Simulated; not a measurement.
## InSe with two functionals, Se → O

Consider InSe in the beta-GaS type structure (space group P6_3/mmc, No. 194; a = 4.032 Å, c = 16.764 Å; layered, stacked along the Cartesian z axis).

(Cell as relaxed with PBE-D3(BJ).)

Levels (PAW): PBE-D3(BJ) (420 eV, no SOC); r2SCAN+rVV10 (500 eV, no SOC).

Each level relaxes its own structure.

| base | PBE-D3(BJ) | r2SCAN+rVV10 |
|---|---|---|
| volume per atom | 29.50 Å³ | 29.57 Å³ |
| lattice parameter a | 4.032 Å | 4.017 Å |
| band gap | 0.37 eV | 0.85 eV |

One thing is altered: every Se is replaced by O; the structure is relaxed again.

```tsv
quantity	PBE-D3(BJ)	r2SCAN+rVV10
volume per atom	16.79 Å³	16.29 Å³
c/a ratio	2.998	3.026
```

PBE-D3(BJ)'s volume per atom lies 0.50 Å³ above r2SCAN+rVV10's (3.1 %); PBE-D3(BJ)'s c/a ratio lies 0.028 below r2SCAN+rVV10's. Neither level is exact; r2SCAN+rVV10 is the comparison here, not a measurement.

Stability against distortions was not tested. As relaxed here, InO is a hypothetical phase, not in the database extracts checked. The final runs are not spin-polarised. InO changed shape or symmetry markedly on relaxing and may have left the parent's structure type.
